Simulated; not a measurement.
## Unnamed-code run on LiMnTe₂ (P3m1, 4 atoms in the cell): self-consistent single point

Method: LDA (PW92), default PAW files made with PBE (plane waves; the unnamed code).

Input as run:

Unnamed-code input:
```yaml
crystal:
  lattice:
    - [4.219477, 0.000000, 0.000000]
    - [-2.109738, 3.654174, 0.000000]
    - [0.000000, 0.000000, 7.177423]
  atoms:
    - { symbol: Li, position: [0.000000, 0.000000, 0.803936] }
    - { symbol: Mn, position: [0.333333, 0.666667, 0.348770], spin: 4.0 }
    - { symbol: Te, position: [0.333333, 0.666667, 0.997300] }
    - { symbol: Te, position: [0.666667, 0.333333, 0.509660] }
basis:
  ecutwfc: 420.0
kpoints:
  mp_grid:
    grid: [8, 8, 4]
hamiltonian:
  xc: lda
  pseudopotentials:
    kind: paw
magnetization:
  spin_polarized: true
scf:
  occupations:
    method: fermi_dirac
    width: 0.1
output:
  forces: true
  eigenvalues: true
  stress: true
```

The program printed (abridged):

```
WARN the atoms were moved onto the symmetric positions of the space group found under crystal.symmetry.tolerance 1.0e-5 (fractional …
WARN dft: RAYON_NUM_THREADS=1 ignored (pool sized by the plan → 1); use --threads N
Pseudopotentials: kind: paw
Pseudopotential: Li, paw, valence charge 3
Pseudopotential: Mn, paw, valence charge 15
Pseudopotential: Te, paw, valence charge 16
Crystal: 4 atoms, lattice volume = 110.667 Å³
Basis set: ecut = 420 eV, 2117 PW (Γ)
Bands: 33, of which v1, the nominal top of the filled ones, is band 25 counted from 1 (24 counted from 0)
Symmetry: 6 space group operations
Space group: P3m1 (ITA 156), of the structure as read, at distance tolerance 4.8e-5 Å
Magnetic group: BNS 156.49 (UNI 1279), of the structure as read, at distance tolerance 4.8e-5 Å
k-points: 35 of 256 (time reversal used)
PAW frozen core: Mn, regenerated for the run's functional, and the local potential with it
PAW frozen core: Te, regenerated for the run's functional, and the local potential with it
Initial density: superposition of atomic densities (chi_scale 0.1, normalization cell, long waves kept (reshape's long-wave potential 0.05 eV rms))
Starting moments: Σ|m| = 4 μB on 1 of 4 sites
Initial wavefunctions: pseudopotential atomic-orbital guess
Eigensolver: davidson
Functional: x = slater, c = lda
SCF iter   1: F=—  HF=-17697.520920 eV  |F-HF|=—  |Δ(HF+E_count)|=         —  Δρ=4.01e-2 (↑4.01e-2 ↓2.25e-2)  dr2=4.62e0  dr2_m=1.26e-1  M=4.036 μB ∫|m|=4.237 μB  β_m=0.30  ethr=3.10e-3  ⟨swp⟩=6.4  Hψ=9690  notcnv=0  defer=21
Mixer restart at iter 1: flushing history
all-band conjugate gradients solve this SCF's bands
preconditioner: auto → Kerker (q_TF=auto, 2.390 Å⁻¹)
spin=Collinear: Kerker preconditioning applied to the charge; magnetization (m = ρ↑ − ρ↓) channel mixes plain (no charge-response kernel on spin).
SCF iter   2: F=—  HF=-17697.768063 eV  |F-HF|=—  |Δ(HF+E_count)|=   2.47e-1  Δρ=1.44e-2 (↑1.44e-2 ↓1.06e-2)  dr2=9.74e-1  dr2_m=2.68e-2  M=4.039 μB ∫|m|=4.294 μB  β_m=0.38  ethr=3.10e-3  ⟨swp⟩=2.8  Hψ=4946  notcnv=0  defer=69
SCF iter   3: F=—  HF=-17697.817602 eV  |F-HF|=—  |Δ(HF+E_count)|=   4.95e-2  Δρ=6.26e-3 (↑5.90e-3 ↓6.26e-3)  dr2=2.98e-1  dr2_m=4.22e-3  M=4.045 μB ∫|m|=4.326 μB  β_m=0.61  ethr=1.95e-3  ⟨swp⟩=2.2  Hψ=3120  notcnv=0  defer=69
SCF iter   4: F=—  HF=-17697.748738 eV  |F-HF|=—  |Δ(HF+E_count)|=         —  Δρ=4.09e-3 (↑4.09e-3 ↓2.69e-3)  dr2=4.58e-2  dr2_m=8.09e-4  M=4.048 μB ∫|m|=4.393 μB  β_m=0.61  ethr=5.96e-4  ⟨swp⟩=2.9  Hψ=3676  notcnv=0  defer=69
Mixer restart at iter 4: flushing history
SCF iter   5: F=—  HF=-17697.765778 eV  |F-HF|=—  |Δ(HF+E_count)|=   1.70e-2  Δρ=1.46e-3 (↑1.46e-3 ↓1.35e-3)  dr2=8.18e-3  dr2_m=1.26e-3  M=4.056 μB ∫|m|=4.418 μB  β_m=0.64  ethr=9.16e-5  ⟨swp⟩=2.0  Hψ=4889  notcnv=0  defer=69
SCF iter   6: F=—  HF=-17697.765801 eV  |F-HF|=—  |Δ(HF+E_count)|=   2.35e-5  Δρ=1.33e-3 (↑8.20e-4 ↓1.33e-3)  dr2=8.67e-3  dr2_m=1.14e-4  M=4.056 μB ∫|m|=4.427 μB  β_m=0.79  ethr=1.64e-5  ⟨swp⟩=2.0  Hψ=3580  notcnv=0  defer=69
SCF iter   7: F=—  HF=-17697.765788 eV  |F-HF|=—  |Δ(HF+E_count)|=   1.32e-5  Δρ=1.09e-3 (↑1.09e-3 ↓4.95e-4)  dr2=1.99e-3  dr2_m=9.96e-5  M=4.061 μB ∫|m|=4.447 μB  β_m=0.89  ethr=1.64e-5  ⟨swp⟩=2.0  Hψ=4306  notcnv=0  defer=69
SCF iter   8: F=—  HF=-17697.766291 eV  |F-HF|=—  |Δ(HF+E_count)|=   5.03e-4  Δρ=2.52e-4 (↑2.05e-4 ↓2.52e-4)  dr2=3.01e-4  dr2_m=1.39e-6  M=4.059 μB ∫|m|=4.441 μB  β_m=0.95  ethr=3.97e-6  ⟨swp⟩=2.0  Hψ=4192  notcnv=0  defer=69
SCF iter   9: F=—  HF=-17697.766320 eV  |F-HF|=—  |Δ(HF+E_count)|=   2.90e-5  Δρ=4.96e-5 (↑4.96e-5 ↓3.30e-5)  dr2=1.51e-5  dr2_m=4.44e-7  M=4.058 μB ∫|m|=4.438 μB  β_m=0.85  ethr=6.03e-7  ⟨swp⟩=2.0  Hψ=2825  notcnv=0  defer=69
SCF iter  10: F=—  HF=-17697.766317 eV  |F-HF|=—  |Δ(HF+E_count)|=   2.59e-6  Δρ=2.70e-5 (↑1.93e-5 ↓2.70e-5)  dr2=6.69e-6  dr2_m=1.01e-7  M=4.058 μB ∫|m|=4.438 μB  β_m=0.92  ethr=3.02e-8  ⟨swp⟩=2.0  Hψ=3363  notcnv=0  defer=69
SCF iter  11: F=—  HF=-17697.766319 eV  |F-HF|=—  |Δ(HF+E_count)|=   1.48e-6  Δρ=2.22e-5 (↑2.22e-5 ↓1.10e-5)  dr2=3.01e-6  dr2_m=4.00e-8  M=4.058 μB ∫|m|=4.439 μB  β_m=0.96  ethr=1.34e-8  ⟨swp⟩=1.5  Hψ=2365  notcnv=0  defer=69
SCF iter  12: F=—  HF=-17697.766318 eV  |F-HF|=—  |Δ(HF+E_count)|=   4.39e-7  Δρ=5.75e-6 (↑5.75e-6 ↓2.71e-6)  dr2=1.37e-7  dr2_m=6.19e-9  M=4.058 μB ∫|m|=4.439 μB  β_m=0.98  ethr=6.02e-9  ⟨swp⟩=2.0  Hψ=2597  notcnv=0  defer=69
SCF iter  13: F=—  HF=-17697.766318 eV  |F-HF|=—  |Δ(HF+E_count)|=   9.47e-8  Δρ=3.59e-6 (↑3.59e-6 ↓1.50e-6)  dr2=9.43e-8  dr2_m=2.75e-9  M=4.058 μB ∫|m|=4.439 μB  β_m=0.99  ethr=2.75e-10  ⟨swp⟩=1.6  Hψ=2479  notcnv=0  defer=69
SCF iter  14: F=-17697.766318 eV  HF=-17697.766318 eV  |F-HF|=5.14e-8  |Δ(HF+E_count)|=   4.08e-9  Δρ=3.45e-6 (↑2.81e-6 ↓3.45e-6)  dr2=5.40e-8  dr2_m=2.55e-10  M=4.058 μB ∫|m|=4.439 μB  ethr=1.89e-10  ⟨swp⟩=9.7  Hψ=9238  notcnv=0
SCF 1 converged in 14 iterations: F = -17697.766318 eV  dr2 = 5.40e-8
SCF converged after 14 iterations
Magnetization: 4.0579 μB (27.0290 up, 22.9710 down)
Absolute magnetization: 4.4434 μB (∫|ρ↑−ρ↓|, with the PAW one-centre terms)
Spin contamination: 0.3143 ħ² per cell (⟨S²⟩ above its minimum at these occupations)
Per-site moments (μB) at R_I (Å): [(0.012120705833410253, 1.1565314018390938), (3.744068164839876, 1.0405926554966252), (-0.08598940602966107, 1.0405926554966252), (-0.015217850195502296, 1.112081047439048)]
Free energy (F): -17697.766318 eV
Harris-Foulkes:  -17697.766318 eV  (|F-HF|=5.14e-8)
Internal energy: -17697.696915 eV  (E = F + TS)
E sigma→0 (E₀):  -17697.731617 eV
Entropy (-TS):   -0.069403 eV (-17.351 meV/atom)
Fermi energy:    6.283642 eV
--- Per-component energies (eV) ---
  E_band       = -1017.050776
  E_kinetic    = 684.510529
  E_local      = -5962.815886  (includes V_loc(G=0)·N_el)
  E_nonlocal   = -388.315964
  E_hartree    = 3048.642900
  E_xc         = -367.472568
  E_vxc        = -364.045038  (∫ρ·V_xc dr)
  E_paw        = -10286.457771  (= ΣΔE_a)
  E_vpaw       = -1083.657699  (= ΣTr[D̂ρ^β])
  E_aug_tail   = -0.000420  (compensation charges beyond the density's cutoff)
  E_ewald      = -4427.529009
  E_core_change = 1.741275  (= ΣΔE_core)
  E_smearing   = -0.069403  (= −TS)
  E_closure    = 0.000000  (closes the sum)
  Σ components = -17697.766318   (vs F -17697.766318, Δ=0.00e0)
--- Forces (eV/Å), atoms counted from 1 ---
  atom   1  Li    -0.00000000     0.00000000     0.02315904
  atom   2  Mn    -0.00000000     0.00000000    -0.00514921
  atom   3  Te     0.00000000     0.00000000     0.28876715
  atom   4  Te    -0.00000000    -0.00000000    -0.30678912
  max |Σ_I F_I| component: 1.21e-5 eV/Å
--- Stress (GPa, compression-positive) ---
       -2.893152       0.000000       0.000000
        0.000000      -2.893152      -0.000000
        0.000000      -0.000000      -3.432669
  P = ⅓ Tr σ = -3.0730 GPa (-30.730 kbar)
  The stress holds the Pulay correction. Without it, at fixed plane waves, as pw.x and ABINIT print it: P = -3.1007 GPa
--- Band table (eV; the first three rows and the last of 70) ---
  k-point 0 ↑: bands = ["-74.2628", "-43.4131", "-43.4131", "-43.2738", "-38.7443", "-30.0179", "-30.0179", "-29.9884", "-29.9884", "-29.9770", "-29.4147", "-29.4144", "-29.4144", "-29.4032", "-29.4032", "-5.2462", "-4.0623", "2.1318", "2.9381", [...]
  k-point 1 ↑: bands = ["-74.2628", "-43.4131", "-43.4131", "-43.2738", "-38.7443", "-30.0179", "-30.0179", "-29.9884", "-29.9884", "-29.9770", "-29.4147", "-29.4144", "-29.4144", "-29.4032", "-29.4032", "-5.2029", "-4.1393", "2.3117", "2.9369", [...]
  k-point 2 ↑: bands = ["-74.2628", "-43.4131", "-43.4131", "-43.2738", "-38.7443", "-30.0179", "-30.0179", "-29.9884", "-29.9884", "-29.9770", "-29.4147", "-29.4144", "-29.4144", "-29.4032", "-29.4032", "-5.1535", "-4.2215", "2.4870", "2.9356", [...]
  k-point 34 ↓: bands = ["-70.2847", "-39.4925", "-39.4918", "-39.4915", "-38.7316", "-30.0219", "-30.0212", "-29.9897", "-29.9892", "-29.9748", "-29.4416", "-29.4411", "-29.4352", "-29.4279", "-29.4277", "-4.3136", "-3.6803", "2.3201", "3.1465", [...]
```

The run converged in 14 iterations.

The starting cell comes from a database of computed structures (which also holds hypothetical and non-ambient phases and stackings), without a prior relaxation at this level. Its lattice was rescaled by up to half a per cent. One atom was moved a little off its site on purpose. Spin-orbit coupling is off. With one magnetic atom in the cell only a parallel order is possible. With a pressure of about -3 GPa the cell is away from its equilibrium volume at this level. The unnamed code's pressure includes its estimate of the finite-basis (Pulay) stress.
